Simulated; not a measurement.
Input and output of a self-consistent single point for YSF (P4mm, 6 atoms in the cell) (unnamed code)

Level of theory: PBEsol, default PAW files made with PBE (plane waves; the unnamed code).

This input was run:

Unnamed-code input:
```yaml
# YSF
crystal:
  lattice:
    - [3.791855, 0.000000, 0.000000]
    - [0.000000, 3.791855, 0.000000]
    - [0.000000, 0.000000, 6.860803]
  atoms:
    - { symbol: Y, position: [0.000000, 0.500000, 0.234518] }
    - { symbol: Y, position: [0.500000, 0.000000, 0.772770] }
    - { symbol: S, position: [0.000000, 0.500000, 0.645570] }
    - { symbol: S, position: [0.500000, 0.000000, 0.354430] }
    - { symbol: F, position: [0.000000, 0.000000, 0.000000] }
    - { symbol: F, position: [0.500000, 0.500000, 0.000000] }
basis:
  ecutwfc: 420.0
kpoints:
  mp_grid: { grid: [7, 7, 4] }
hamiltonian:
  xc: pbesol
  pseudopotentials: { kind: paw }
scf:
  occupations: { method: fixed }
output:
  forces: true
  eigenvalues: true
  stress: true
```

Output, abridged:

```
WARN dft: RAYON_NUM_THREADS=1 ignored (pool sized by the plan → 1); use --threads N
Pseudopotentials: kind: paw
Pseudopotential: Y, paw, valence charge 11
Pseudopotential: S, paw, valence charge 6
Pseudopotential: F, paw, valence charge 7
Crystal: 6 atoms, lattice volume = 98.646 Å³
Basis set: ecut = 420 eV, 1935 PW (Γ), exchange–correlation on 54×54×96 points (8 copies of the dense FFT grid, shifted against one another)
Bands: 30, of which v1, the nominal top of the filled ones, is band 24 counted from 1 (23 counted from 0)
Symmetry: 8 space group operations
Space group: P4mm (ITA 99), of the structure as read, at distance tolerance 4.6e-5 Å
k-points: 30 of 196 (time reversal used)
PAW frozen core: Y, regenerated for the run's functional, and the local potential with it
PAW frozen core: S, regenerated for the run's functional, and the local potential with it
PAW frozen core: F, regenerated for the run's functional, and the local potential with it
Initial density: superposition of atomic densities (neutral atoms: chi_scale 0, normalization atom), corrected by the library's trained network
Initial wavefunctions: pseudopotential atomic-orbital guess
Eigensolver: davidson
Functional: x = pbesol(κ = 0.804, μ = 0.12345679012345678), c = pbesol(β = 0.046)
SCF iter   1: F=—  HF=-10973.663419 eV  |F-HF|=—  |Δ(HF+E_count)|=         —  Δρ=1.18e-2  dr2=1.12e-1  ethr=1.77e-3  ⟨swp⟩=5.0  Hψ=3368  notcnv=0  defer=101
all-band conjugate gradients solve this SCF's bands
preconditioner: auto → Resta (q_TF=auto, 2.420 Å⁻¹)
SCF iter   2: F=—  HF=-10973.634758 eV  |F-HF|=—  |Δ(HF+E_count)|=   2.87e-2  Δρ=3.32e-3  dr2=6.93e-3  ethr=2.33e-4  ⟨swp⟩=2.0  Hψ=1848  notcnv=0  defer=119
SCF iter   3: F=—  HF=-10973.633929 eV  |F-HF|=—  |Δ(HF+E_count)|=   8.30e-4  Δρ=1.24e-3  dr2=1.21e-3  ethr=1.44e-5  ⟨swp⟩=2.0  Hψ=1270  notcnv=0  defer=120
SCF iter   4: F=—  HF=-10973.634089 eV  |F-HF|=—  |Δ(HF+E_count)|=   1.60e-4  Δρ=6.13e-4  dr2=3.87e-4  ethr=2.52e-6  ⟨swp⟩=1.0  Hψ=850  notcnv=0  defer=120
SCF iter   5: F=—  HF=-10973.634120 eV  |F-HF|=—  |Δ(HF+E_count)|=   3.11e-5  Δρ=1.38e-4  dr2=2.05e-5  ethr=8.05e-7  ⟨swp⟩=2.0  Hψ=1270  notcnv=0  defer=67
SCF iter   6: F=—  HF=-10973.634124 eV  |F-HF|=—  |Δ(HF+E_count)|=   4.56e-6  Δρ=1.72e-5  dr2=4.61e-7  ethr=4.27e-8  ⟨swp⟩=2.0  Hψ=1272  notcnv=0  defer=51
SCF iter   7: F=-10973.634124 eV  HF=-10973.634124 eV  |F-HF|=4.32e-9  |Δ(HF+E_count)|=   2.34e-7  Δρ=2.91e-6  dr2=8.64e-9  ethr=2.08e-10  ⟨swp⟩=10.0  Hψ=4408  notcnv=0
SCF 1 converged in 7 iterations: F = -10973.634124 eV  dr2 = 8.64e-9
SCF converged after 7 iterations
Free energy (F): -10973.634124 eV
Harris-Foulkes:  -10973.634124 eV  (|F-HF|=4.32e-9)
Internal energy: -10973.634124 eV  (E = F + TS)
E sigma→0 (E₀):  -10973.634124 eV
Fermi energy:    9.241059 eV
--- Per-component energies (eV) ---
  E_band       = -209.320490
  E_kinetic    = 1235.906615
  E_local      = -2541.321483  (includes V_loc(G=0)·N_el)
  E_nonlocal   = 305.853377
  E_hartree    = 909.534182
  E_xc         = -696.764399
  E_vxc        = -779.020827  (∫ρ·V_xc dr)
  E_paw        = -7101.817609  (= ΣΔE_a)
  E_vpaw       = -249.810049  (= ΣTr[D̂ρ^β])
  E_aug_tail   = 0.004065  (compensation charges beyond the density's cutoff)
  E_ewald      = -3085.535202
  E_core_change = 0.506329  (= ΣΔE_core)
  E_smearing   = -0.000000  (= −TS)
  E_closure    = 0.000000  (closes the sum)
  Σ components = -10973.634124   (vs F -10973.634124, Δ=0.00e0)
--- Forces (eV/Å), atoms counted from 1 ---
  atom   1  Y     -0.00000000    -0.00000000    -0.45638937
  atom   2  Y      0.00000000     0.00000000     0.24357851
  atom   3  S     -0.00000000     0.00000000    -0.04385983
  atom   4  S      0.00000000    -0.00000000     0.18518471
  atom   5  F      0.00000000     0.00000000     0.03574205
  atom   6  F      0.00000000    -0.00000000     0.03574205
  max |Σ_I F_I| component: 1.88e-6 eV/Å
--- Stress (GPa, compression-positive) ---
       -4.318086       0.000000       0.000000
        0.000000      -4.318086       0.000000
        0.000000       0.000000      -4.563656
  P = ⅓ Tr σ = -4.3999 GPa (-43.999 kbar)
  The stress holds the Pulay correction. Without it, at fixed plane waves, as pw.x and ABINIT print it: P = -4.6648 GPa
--- Band table (eV; the first three rows and the last of 30) ---
  k-point 0: bands = ["-32.5960", "-32.5814", "-14.9505", "-13.8645", "-12.5556", "-12.5425", "-12.5425", "-12.5001", "-12.5001", "-12.0879", "-2.7347", "-1.8338", "3.2385", "3.2385", "3.5680", "3.7722", "5.0277", "5.0277", "6.3182", "7.5853", [...]
  k-point 1: bands = ["-32.5950", "-32.5823", "-14.9482", "-13.8645", "-12.5904", "-12.5390", "-12.5390", "-12.5037", "-12.5037", "-12.0525", "-2.7916", "-1.7552", "3.2405", "3.2405", "3.4580", "3.7680", "5.0141", "5.0141", "6.5299", "7.6316", [...]
  k-point 2: bands = ["-32.5938", "-32.5835", "-14.9458", "-13.8645", "-12.6212", "-12.5345", "-12.5345", "-12.5082", "-12.5082", "-12.0211", "-2.8416", "-1.6827", "3.2422", "3.2422", "3.3532", "3.7632", "5.0006", "5.0006", "6.8053", "7.6798", [...]
  k-point 29: bands = ["-32.5652", "-32.5617", "-14.6300", "-14.5826", "-12.6991", "-12.6912", "-12.5908", "-12.5864", "-12.1671", "-12.1440", "-1.8768", "-1.8018", "2.7636", "2.8834", "3.8792", "3.9047", "5.1327", "5.2348", "5.7884", "5.8000", [...]
```

The run converged in 7 iterations.

The starting cell comes from a database of computed structures (which also holds hypothetical and non-ambient phases and stackings), without a prior relaxation at this level. Its lattice was rescaled by up to half a per cent. One atom was moved a little off its site on purpose. With a pressure of about -4 GPa the cell is away from its equilibrium volume at this level. The unnamed code's pressure includes its estimate of the finite-basis (Pulay) stress.
